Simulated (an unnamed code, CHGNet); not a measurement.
## How well does each level of theory give the equilibrium volume per atom of TeO₂ (P2₁2₁2₁, No. 19)?

Reference value: 15.13 Å³/atom (measured, 296 K, copied from a table, unchecked, no zero-point or thermal correction; as tabulated in doi:10.1107/S2414314617017576).

| level (code) | value (Å³/atom) | difference (%) |
|---|---|---|
| CHGNet-r²SCAN | 15.94 | +5.4 |
| LDA (unnamed code) | 13.97 | -7.7 |
| PBE (unnamed code) | 17.05 | +12.7 |
| PBEsol (unnamed code) | 15.14 | +0.1 |
| r²SCAN (unnamed code) | 15.85 | +4.8 |

Leaving aside CHGNet-r²SCAN (doubt noted below): The reference is not for a static lattice or low temperature, so close values are not ranked against it. Off by more than 7.5 %, or 10.5 % on the side where a correction would as a rule narrow the miss (bounds picked here): PBE (+12.7 %).

The measured value isn't corrected to a static lattice, so vibrations enter the comparison. A static lattice is as a rule a little smaller than the measured one.  CHGNet-r²SCAN: the cell has another shape than the first-principles one, perhaps another minimum in the same group. PBE: the cell is over a tenth larger than the published one (another phase or state, or a fault of the published cell, is possible). Cutoffs differ between the levels. The unnamed code's density-functional and Hartree–Fock values are scalar-relativistic unless marked +SOC, with PAW data made under PBE.

Machine-learned potentials (CHGNet-r²SCAN) are trained on DFT data: a solid inside that data is no test of them.

Differences are worked out from the printed values.

The unnamed code is an electronic-structure program.
